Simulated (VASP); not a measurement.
## InSb: energy against strain

InSb (zinc blende, F-43m, 35.218 Å³/atom and stress up to 0.03 GPa in the relaxed cell, cube axes along x, y and z) under an equal strain ε along x and y, with z held. r2SCAN in VASP (plane waves, PAW), 480 eV, 8×8×8 Γ-centred mesh, Methfessel-Paxton smearing 0.10 eV; ions are relaxed, or left where forces stay under 0.02 eV/Å, within the symmetry of each cell.

Here s stands for strain and y for E less E0.

```
strain (%)  E less E0 (meV/atom)
----------  --------------------
-1.50                       5.20
-1.00                       2.34
-0.50                       0.63
0.00                        0.00
0.50                        0.39
1.00                        1.77
1.50                        4.16
3.00                           ?
```

Problem. Fit y against s with a parabola, and predict the withheld value at s = 3.00.

Solution. Least squares gives y = -0.013 - 0.3214·s + 2.0829·s². Residuals (row less fit): 0.044, -0.051, -0.038, 0.013, 0.043, 0.022, -0.031; standard error 0.049 (degrees of freedom: 4). Twice the quadratic coefficient over the volume, 2 × 2.0829 meV × 10⁴ × 0.1602 / 35.218 Å³, is the elastic constants 2(C11 + C12) = 190 ± 2 GPa (± standard error of the fit, which holds the terms cut off). At the withheld row, y = -0.013 - 0.3214 × 3.0 + 2.0829 × 3.0² = 17.769 meV/atom. The calculation gives 16.91 meV/atom, 0.859 meV/atom below the prediction (5.1 % of the calculated value). The row lies outside the fitted rows, so this is an extrapolation. From the scatter of the fitted rows alone, a prediction at this place has a standard error of 0.187 meV/atom, so the miss is 4.6 times that.

A polynomial of degree 3 through the 12 other runs of the series gives 16.77 there, so most of the miss is curvature that the fit leaves out. This level leaves no gap over 0.05 eV at strain 0.00, 0.50, 1.00 %. Spin-orbit coupling is left out, which can shift these values for the heavy elements here. Rows are the converged runs of the series near zero and its far end; series whose fitted rows scatter by over a few per cent of the range, as at a crossing or softening among them, aren't shown in this form, nor equations of state whose B0' disagrees with the runs' pressures. Most that stay on the fit to the last digits aren't either.
